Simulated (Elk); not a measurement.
Worked example: self-consistent single point of Ta2Co (I4/mcm, 6 atoms in the cell) in Elk.

Computed with Elk 10.2.4 with PBEsol, all-electron FP-LAPW, Elk's shipped species files, default APW+lo basis.

The change in words: lattice scaled by 0.98. Reference geometry:
```yaml
crystal:
  lattice:
    - [-3.04214, 3.04214, 2.48276]
    - [3.04214, -3.04214, 2.48276]
    - [3.04214, 3.04214, -2.48276]
  atoms:
    - { symbol: Ta, position: [0.16135, 0.66135, 0.82270] }
    - { symbol: Ta, position: [0.83865, 0.33865, 0.17730] }
    - { symbol: Ta, position: [0.66135, 0.83865, 0.50000] }
    - { symbol: Ta, position: [0.33865, 0.16135, 0.50000] }
    - { symbol: Co, position: [0.75000, 0.75000, 0.00000] }
    - { symbol: Co, position: [0.25000, 0.25000, 0.00000] }
```

Reference input (self-consistent single point, DFT, PBEsol, all-electron FP-LAPW, Elk's shipped species files, default APW+lo basis): xctype = 22; swidth = 0.00367493 Ha; ngridk = 6 6 6; rmtscf = 0.88; maxscl = 100. This run's input differs from it in these lines:

```diff
@@ -16,5 +16,5 @@
 avec
-   -5.7488114328    5.7488114328    4.6917364332
-    5.7488114328   -5.7488114328    4.6917364332
-    5.7488114328    5.7488114328   -4.6917364332
+   -5.6338348262    5.6338348262    4.5979020825
+    5.6338348262   -5.6338348262    4.5979020825
+    5.6338348262    5.6338348262   -4.5979020825
```

Output (repeated stretches shortened):

```
│ Self-consistent loop started │
│ Loop number : 1 │
 total energy                :     -65252.2354213
│ Loop number : 2 │
 total energy                :     -65252.8709720
RMS change in Kohn-Sham potential (target) :   0.5128528781     (  0.1000000000E-05)
Absolute change in total energy (target)   :   0.6355506603     (  0.1000000000E-03)
│ Loop number : 3 │
 total energy                :     -65263.0844100
RMS change in Kohn-Sham potential (target) :   0.4685195830     (  0.1000000000E-05)
Absolute change in total energy (target)   :    10.37232572     (  0.1000000000E-03)
│ Loop number : 4 │
   [... lines left out ...]
Absolute change in total energy (target)   :   0.3592955909E-04 (  0.1000000000E-03)
│ Loop number : 16 │
 total energy                :     -65270.7223345
RMS change in Kohn-Sham potential (target) :   0.4415522822E-06 (  0.1000000000E-05)
Absolute change in total energy (target)   :   0.2197793874E-03 (  0.1000000000E-03)
│ Loop number : 17 │
 total energy                :     -65270.7223637
RMS change in Kohn-Sham potential (target) :   0.9690246838E-06 (  0.1000000000E-05)
Absolute change in total energy (target)   :   0.2578636486E-04 (  0.1000000000E-03)
Convergence targets achieved

│ Loop number : 18 │

Energies :
 Fermi                       :     0.465512547587
 total energy                :     -65270.7224275

Density of states at Fermi energy :    131.4593552
 (states/Hartree/unit cell)

Estimated indirect band gap :   0.3977215554E-03
 from k-point     15 to k-point     18
Estimated direct band gap   :   0.4632522083E-02
 at k-point     13

Charges :
 core                        :    208.0000000
 valence                     :    138.0000000
 interstitial                :    11.07474053
 muffin-tins (core leakage)
  species :    1 (Ta)
   atom    1                 :    70.82415690     (  0.2463947368E-05)
   atom    2                 :    70.82415690     (  0.2463947368E-05)
   atom    3                 :    70.82415690     (  0.2463947368E-05)
   atom    4                 :    70.82415690     (  0.2463947368E-05)
  species :    2 (Co)
   atom    1                 :    25.81431594     (  0.2140797518E-02)
   atom    2                 :    25.81431594     (  0.2140797518E-02)
 total in muffin-tins        :    334.9252595
 total calculated charge     :    345.9834679
 total charge                :    346.0000000
 error                       :   0.1653209315E-01

│ Self-consistent loop stopped │
```

The run converged in 18 iterations. The count includes the last loop, which Elk runs after its targets are met. Against the reference run the free energy goes up by 28.4 meV/atom.

The starting cell comes from a database of computed structures (which also holds hypothetical and non-ambient phases and stackings), without a prior relaxation at this level. For this run, on top of that: lattice scaled by 0.98. Spin-orbit coupling is off. Spin polarisation is off. Values depend on the basis (sphere radii, cutoffs, local orbitals), which need not be converged. The log's line on a gap gives a spacing of levels on this mesh, which the program prints for metals too.
